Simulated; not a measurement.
Base system: Na in the bcc (W type) structure (space group Im-3m, No. 229; a = 4.199 Å; relaxed with 0.1 eV smearing). Axes: x, y, z lie along the cube axes.

Structures relaxed with plane-wave PAW DFT at the PBE level (unnamed code 420 eV), without spin-orbit coupling.

Base:

Simulated powder pattern, Cu Kα1, λ = 1.54056 Å (kinematic, ideal powder, no thermal factors, no anomalous dispersion; the 10 strongest lines at most, above 2 %, up to 2θ = 90°):

| 2θ (°) | I/Imax (%) | hkl |
|---|---|---|
| 30.07 | 100 | (110) |
| 43.04 | 18 | (200) |
| 53.40 | 36 | (211) |
| 62.51 | 10 | (220) |
| 70.91 | 13 | (310) |
| 78.90 | 3.0 | (222) |
| 86.68 | 14 | (321) |

Now apply this change: a pure shear with ε_xy = ε_yx = 0.0143; the atoms relax in the strained cell.

After the change:

Simulated powder pattern, Cu Kα1, λ = 1.54056 Å (kinematic, ideal powder, no thermal factors, no anomalous dispersion; the 10 strongest lines at most, above 2 %, up to 2θ = 90°):

```csv
2θ (°),I/Imax (%),hkl
29.64,26,(110)
30.08,100,(101)
30.52,24,(1 -1 0)
43.05,27,(002)
52.86,18,(211)
53.13,9.1,(112)
53.68,8.8,(1 -1 2)
53.96,17,(2 -1 1)
62.52,10,(202)
70.91,6.5,(103)
```

The indices refer to the base's conventional cell; one index is shown for lines that coincide. The space group is now Fmmm (No. 69).

Stability against distortions was not tested.
